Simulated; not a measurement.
Antifluorite Na2O was calculated with B3LYP (VWN-RPA form) (PAW).

Settings: plane-wave cutoff 460 eV, 8×8×8 k mesh, Fermi–Dirac smearing 0.01 eV, scalar-relativistic PAW data made under PBE.

Properties against volume:

| V (Å³/atom) | P (GPa) | direct gap at Γ (eV) |
|---|---|---|
| 13.379 | 2.92 | 4.103 |
| 13.731 | 1.36 | 3.980 |
| 14.105 | -0.07 | 3.855 |
| 14.435 | -1.19 | 3.750 |
| 14.787 | -2.23 | 3.644 |

A straight line through the gaps at Γ against ln V gives a volume deformation potential dE_g(Γ)/d ln V of -4.6 eV: the gap at Γ widens under compression.
